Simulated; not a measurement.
Start from Li in the bcc (W type) structure (space group Im-3m, No. 229; a = 3.4343 Å).

Modification: every Li is replaced by Rb; the structure is relaxed again.

Levels (PAW): PBEsol (420 eV, no SOC); r2SCAN (500 eV, no SOC).

The geometry is relaxed with PBEsol.

- PBEsol pressure = 0.0 GPa

Question: How does going to r2SCAN change the pressure?

Answer: The pressure goes from zero to 0.3 GPa.

Single points use the geometry relaxed with PBEsol. Their cutoffs differ, which shifts pressures a little. Whether these cells are dynamically stable was not tested. All final runs are without spin polarisation.
